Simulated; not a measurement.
Input for SiC(0001), H below, bare-slab alone, frozen as in the stack:

Input:
```yaml
crystal:
  lattice:
    - [5.37145447, -0.000000029, 0.0]
    - [-2.68572721, 4.651816041, 0.0]
    - [0.0, 0.0, 33.615]
  atoms:
    - { symbol: C, position: [0.332644232, 0.333337252, 0.303126557] }
    - { symbol: C, position: [0.666662748, 0.99930698, 0.303126557] }
    - { symbol: C, position: [0.00069302, 0.667355768, 0.303126557] }
    - { symbol: Si, position: [0.334615, 1.001293811, 0.320741539] }
    - { symbol: Si, position: [0.666678811, 0.665385, 0.320741539] }
    - { symbol: Si, position: [-0.001293811, 0.333321189, 0.320741539] }
    - { symbol: C, position: [0.335226123, 1.001926084, 0.376883506] }
    - { symbol: C, position: [0.66669996, 0.664773877, 0.376883506] }
    - { symbol: C, position: [-0.001926084, 0.33330004, 0.376883506] }
    - { symbol: Si, position: [0.0, 0.0, 0.39489552] }
    - { symbol: Si, position: [0.333333333, 0.666666667, 0.394853967] }
    - { symbol: Si, position: [0.666666667, 0.333333333, 0.396393471] }
    - { symbol: C, position: [0.0, 0.0, 0.450180504] }
    - { symbol: C, position: [0.333333333, 0.666666667, 0.450100921] }
    - { symbol: C, position: [0.666666667, 0.333333333, 0.454385226] }
    - { symbol: Si, position: [0.323741321, 0.333477756, 0.470906256] }
    - { symbol: Si, position: [0.666522244, 0.990263565, 0.470906256] }
    - { symbol: Si, position: [0.009736435, 0.676258679, 0.470906256] }
    - { symbol: H, position: [0.330991852, 0.333351751, 0.270241886] }
    - { symbol: H, position: [0.666648249, 0.997640101, 0.270241886] }
    - { symbol: H, position: [0.002359899, 0.669008148, 0.270241886] }
  symmetry: { detect: true }
basis:
  ecutwfc: 420
  ecutrho_ratio: 4
  xc_grid: 2
kpoints:
  mp_grid: { grid: [7, 7, 1] }
hamiltonian:
  xc: pbe
  dispersion: d3bj
  pseudopotentials: { kind: paw }
scf:
  n_extra_bands: 18
  occupations: { method: fermi_dirac, width: 0.05 }
output:
  forces: true
  eigenvalues: true
efield:
  axis: 3
  dipole_correction: true
```

All values below come from PBE+D3(BJ) (plane waves to 420 eV, PAW). No spin–orbit coupling. Its k-point mesh 7×7×1, Fermi–Dirac width 0.05 eV. A dipole correction is on.

Task: What does the end of the output print (band table and long remarks left out, numbers rounded to eight decimals)?

Result: 
```
SCF converged after 13 iterations
Free energy (F): -8031.214571 eV
Harris-Foulkes:  -8031.214571 eV  (|F-HF|=6.93e-8)
Internal energy: -8031.097386 eV  (E = F + TS)
E sigma→0 (E₀):  -8031.155978 eV
Entropy (-TS):   -0.117185 eV (-5.580 meV/atom)
Fermi energy:    -0.432364 eV
Dipole field:    D = -0.053543 V/Å  (p = -0.248537 e·Å, saw-weighted, corrected)
Work function:   Φ+ = 4.6361 eV   Φ− = 2.8362 eV
Levels:          The Fermi level and band energies are counted from a zero that moves with the ramp; work functions are not
--- Per-component energies (eV) ---
  E_band       = -552.864608
  E_kinetic    = 1245.625564
  E_local      = -68948.726641  (includes V_loc(G=0)·N_el)
  E_nonlocal   = 472.840874
  E_hartree    = 33883.533443
  E_xc         = -968.147060
  E_vxc        = -1007.609055  (∫ρ·V_xc dr)
  E_paw        = -5509.144067  (= ΣΔE_a)
  E_vpaw       = -83.581309  (= ΣTr[D̂ρ^β])
  E_aug_tail   = -0.003821  (compensation charges beyond the density's cutoff)
  E_efield     = 0.006654  (sawtooth field / dipole correction)
  E_vefield    = 1.526632  (∫n·V_field dr)
  E_ewald      = 31797.083407
  E_disp       = -4.165739  (pairwise vdW)
  E_smearing   = -0.117185  (= −TS)
  E_closure    = 0.000000  (closes the sum)
  Σ components = -8031.214571   (vs F -8031.214571, Δ=0.00e0)
--- Forces (eV/Å), atoms counted from 1 ---
  atom   1  C     -0.00133816     0.00037420    -0.00746148
  atom   2  C      0.00034501    -0.00134598    -0.00746148
  atom   3  C      0.00099315     0.00097178    -0.00746148
  atom   4  Si    -0.01529884    -0.02423291    -0.03497409
  atom   5  Si    -0.01333690     0.02536564    -0.03497409
  atom   6  Si     0.02863573    -0.00113273    -0.03497409
  atom   7  C     -0.02069371    -0.03445798     0.06621479
  atom   8  C     -0.01949463     0.03515027     0.06621479
  atom   9  C      0.04018834    -0.00069229     0.06621479
  atom  10  Si     0.00000000    0.00000000    -0.20439477
  atom  11  Si     0.00000000    0.00000000    -0.20099991
  atom  12  Si     0.00000000    0.00000000     0.11731239
  atom  13  C      0.00000000     0.00000000     0.92544524
  atom  14  C      0.00000000     0.00000000     0.91844987
  atom  15  C      0.00000000     0.00000000     0.86951081
  atom  16  Si     0.36520332     0.00383543    -0.83406016
  atom  17  Si    -0.18592324     0.31435764    -0.83406016
  atom  18  Si    -0.17928008    -0.31819307    -0.83406016
  atom  19  H      0.00534713     0.00024810     0.00185103
  atom  20  H     -0.00288843     0.00450670     0.00185103
  atom  21  H     -0.00245870    -0.00475481     0.00185103
  max |Σ_I F_I| component: 3.39e-5 eV/Å
```

Cost: about 24 core-seconds (a rough figure).
